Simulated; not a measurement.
We look at the energy of the planar defects of cell A: its excess over the perfect crystal divided by two times its cross-section, so a mean of the two. Reaction: 40 Cu (fcc) → cell A.

Cell A: a periodic cell of Cu (fcc, Fm-3m) with two planar defects, composition Cu40, 14.7 Å² in cross-section and 33.1 Å long, its in-plane vectors held at the host's; spin state with PBE: run without spin, k-point mesh 11×9×1.
```
Cu
1.0
    3.62877     0.00101    -0.08831
    1.81552     4.05773     0.04884
   -1.01875     0.31864    33.13907
Cu
40
Cartesian
  3.27947   0.53736   0.80771
  3.31582   3.70873   2.32700
  3.24933   3.00810  -0.27719
  1.47831   2.13657   1.44493
  1.53994   2.88848   3.97285
  3.39459   2.04822   5.54668
  3.33596   1.29780   3.12438
  1.55960   0.43523   4.73288
  1.61776   1.19831   7.18417
  3.47008   0.35329   8.74401
  1.59892   3.65310   6.42756
  3.45123   2.80808   7.98739
  3.50939   3.57115  10.43868
  1.73303   2.70859  12.04718
  1.67440   1.95817   9.62488
  3.52905   1.11791  11.19871
  3.59068   1.86981  13.72663
  1.81966   0.99828  15.44875
  1.75317   0.29766  12.84456
  1.78953   3.46902  14.36385
  4.00490   2.42443  31.11827
  2.14653   1.65696  29.37505
  2.20317   0.80053  31.64851
  2.16809   4.03006  30.28239
  0.29435   0.85606  27.81727
  3.88662   4.14391  26.18733
  3.94230   3.27657  28.60698
  2.09004   2.50445  26.99031
  2.03500   3.37220  24.58618
  3.81169   2.59786  22.90775
  0.23855   1.72717  25.40288
  2.01524   0.95282  23.72445
  1.96021   1.82057  21.32032
  0.10794   1.04846  19.70365
  1.97915   4.23885  22.17214
  3.75590   3.46897  20.49336
  3.69767   4.35270  18.07707
  1.84707   3.52450  16.66212
  1.90371   2.66806  18.93558
  0.04534   1.90059  17.19236
```

Reference: Cu (fcc, Fm-3m), 1 atom in the cell, the relaxed perfect crystal repeated, atoms not moved again; spin state with PBE: run without spin, k-point mesh 11×9×44 on the run's own vectors.

Plane-wave PAW calculations with the program, its default PAW set, cutoff 420 eV, 500 eV for r2SCAN. The structures are at rest with PBE, within the held lattices; other levels are single points on them. Neutral cells; Fermi-Dirac smearing of at most 0.10 eV in the solids, energies taken to zero width. The lattices are those relaxed with PBE, so at other levels the solids can be strained, which adds to the spread. Larger cells are relaxed from a start prepared with the learned potential CHGNet, on a coarser mesh till forces fall under 0.03 eV/Å, which some starts already meet. A dispersion term (D3(BJ), or D4 for r2SCAN) was computed beside these levels and is taken off wherever the name lacks it. The PAW files were made for PBE and serve at the other functionals too. Space groups of crystals are read within 0.01 Å. Static lattices, no vibrational contributions. The structures are the rest points that the relaxations reached, not proven lowest. Values are for these cell sizes. The meshes may leave some tens of mJ/m² unsettled. Cell A has symmetry C2/m within 0.02 Å and got no random move, so less symmetric positions, which may lie lower, weren't tried. Values are rounded to 10 mJ/m².

Q: Estimate the value that PBE returns for this input.

A: 890 mJ/m², for 40 Cu (fcc) → cell A.

Q: What do the other levels give, and how wide is the spread?

A: 
| Level | value (mJ/m²) | less PBE |
|---|---|---|
| r2SCAN | 990 | 100 |

The levels shown span 100 mJ/m², from PBE (890) to r2SCAN (990).
